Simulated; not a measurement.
**Effect of Te on a Ag site, symmetric start on AgI**

The reference is a 16-atom supercell of AgI in the wurtzite structure (space group P6_3mc, No. 186; a = 4.651 Å, c = 7.597 Å) at its relaxed geometry.

It is then changed as follows: a neutral Te on a Ag site, symmetric start, atoms relaxed at fixed cell.

All numbers come from Kohn–Sham DFT with the r2SCAN functional, run with PAW and 500 eV plane waves, without spin-orbit coupling. k-mesh 5×5×5 (Γ-centred); smearing 0.01 eV (Fermi–Dirac).

```csv
quantity,base,changed,shift
energy gained by relaxation,–,1.87 eV,–
shift of the substituted atom off its lattice site,–,0.47 Å,–
```

Final structure:

```
CELL_PARAMETERS angstrom
      9.30112     0.00000     0.00000
     -4.65056     8.05501     0.00000
      4.65056     8.05501     7.59680
ATOMIC_POSITIONS crystal
  Te 0.38378 0.21711 0.94956
  Ag 0.33411 0.66451 0.00509
  Ag 0.82531 0.15570 0.00509
  Ag 0.82531 0.66451 0.00509
  Ag 0.64030 0.82273 0.51849
  Ag 0.64030 0.29908 0.51849
  Ag 0.16395 0.82273 0.51849
  Ag 0.16623 0.33290 0.50043
  I  0.82179 0.65512 0.51155
  I  0.70346 0.03364 0.63619
  I  0.19399 0.52417 0.63619
  I  0.19399 0.03364 0.63619
  I  0.00742 0.20641 0.14308
  I  0.00742 0.65792 0.14308
  I  0.55591 0.20641 0.14308
  I  0.53515 0.70182 0.13151
```

Other magnetic orders, which the real material may have, were not ruled out. The cell is small, so the values are those of an ordered compound at a high defect concentration; dilute-limit values will differ. The defect started on the symmetric site and kept its symmetry, so it may sit on a saddle. The defect cell is spin-polarised and ends with 3.0 μB.
